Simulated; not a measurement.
Checking a run of the program on the (111) slab of CoSi (cut from a parent of space group no. 198; 16 atoms in the cell). The aim is a self-consistent single point with DFT, revPBE, plane waves, PAW files made with PBE.

Cell that was meant: a = 6.1987 Å, b = 6.1987 Å, c = 14.8266 Å, α = 90.00°, β = 90.00°, γ = 60.00°.

Part of the input:

Input:
```yaml
    - { symbol: Si, position_ang: [7.53297468, 3.85936290, 9.07607354] }
    - { symbol: Si, position_ang: [5.01703761, 4.90529840, 9.13248875] }
    - { symbol: Si, position_ang: [3.44092710, 3.33572144, 7.57763803] }
basis:
  ecutrho_ratio: 1
kpoints:
  mp_grid:
    grid: [3, 3, 1]
```

Output, abridged:

```
WARN basis.ecutwfc = 420 eV, the default
WARN basis.ecutrho_ratio = 1 (ecutrho = 420 eV) is below the records' recommended cutoff
   [... lines left out ...]
PAW frozen core: Si, regenerated for the run's functional, and the local potential with it
Initial density: superposition of atomic densities (neutral atoms: chi_scale 0, normalization atom)
Initial wavefunctions: pseudopotential atomic-orbital guess
Eigensolver: davidson
Functional: x = revpbe(κ = 1.245, μ = 0.2195149727645171), c = pbe(β = 0.06672455060314922)
SCF iter   1: F=—  HF=-46160.150265 eV  |F-HF|=—  |Δ(HF+E_count)|=         —  Δρ=1.24e-1  dr2=1.02e2  ethr=3.10e-3  p=0.011 e·Å  D=4.15e-3 V/Å  ΔV_dip=-0.06 eV  dr2_dipole=3.63e-1  V_vac-E_F(+/−)=9.04/9.09 eV  ⟨swp⟩=9.0  Hψ=2619  notcnv=0  defer=13
all-band conjugate gradients solve this SCF's bands
efield: sawtooth ramp at fractional position 0.9493 (placed from the atoms, in the widest stretch of the axis that holds none …
   [... lines left out ...]
WARN: efield: at this solve's end the planar-averaged density reaches -3.44e-3 e/Å³ inside the ramp window [0.8819, 0.1168] (bound 1e-5 e/Å³) …
SCF 1 converged in 19 iterations: F = -46147.877197 eV  dr2 = 5.73e-8
Stability not checked (fill_not_monotonic)
Free energy (F): -46147.877197 eV
Internal energy: -46147.879293 eV  (E = F + TS)
E sigma→0 (E₀):  -46147.877896 eV
Entropy (-TS):   0.002096 eV (0.131 meV/atom)
Fermi energy:    2.833050 eV
Dipole field:    D = 0.034799 V/Å  (p = 0.094879 e·Å, saw-weighted, corrected)
Work function:   Φ+ = withheld (plateau slope 4.1e-2 eV/Å)   Φ− = withheld (plateau slope 3.3e-2 eV/Å)
   [... lines left out ...]
Levels:          The Fermi level and band energies are counted from a zero that moves with the ramp; work functions are not
   [... lines left out ...]
  atom  14  Si     0.67709446    -0.17289992     1.38547224
  atom  15  Si    -1.36143547    -0.57379305     0.83438602
  atom  16  Si     0.28879930    -0.15594401     0.05184157
settings of this run that can trade accuracy for cost: basis.ecutrho_ratio < 4. Do not mix this run's numbers with those of runs without the same settings …
```

**Question.** Judging from the input and the warnings in the log above, is this run sound? If not, what is wrong?

**Answer.** The run is not sound. The fault is a density cutoff or grid that is too coarse. The charge density holds wave vectors up to twice those of the orbitals (four times the energy cutoff), and augmentation charges need more still. To fix it, restore the density cutoff. The run converged in 19 iterations without an error; against the sound input the free energy goes down by 441 meV/atom and the largest force goes from 1.900 to 1.945 eV/Å. That small change hides larger ones on single atoms: the y component on one Co atom goes from 0.98 to 0.25 eV/Å. The log warns of it: “WARN basis.ecutrho_ratio = 1 (ecutrho = 420 eV) is below the records' recommended cutoff”.

The sound input it was made from differs as follows (other fixes are possible):
```diff
-basis:
-  ecutrho_ratio: 1
```

With that input, the run converged in 17 iterations: free energy E − TS (on the zero of these files) -46140.8215 eV; Fermi level (on the code's own zero) 2.85 eV; largest force (vector length) 1.900 eV/Å (DFT, revPBE, plane waves, PAW files made with PBE).

On the sound input: the starting cell comes from a database of computed structures (which also holds hypothetical and non-ambient phases and stackings), without a prior relaxation at this level. The slab is cut from that crystal, and its faces are unrelaxed. Its atoms were displaced at random. Spin polarisation is off. Forces in this geometry exceed 1 eV/Å. Without a gap this mesh is coarse (it stands for a supercell whose shortest in-plane vector is 19 Å).
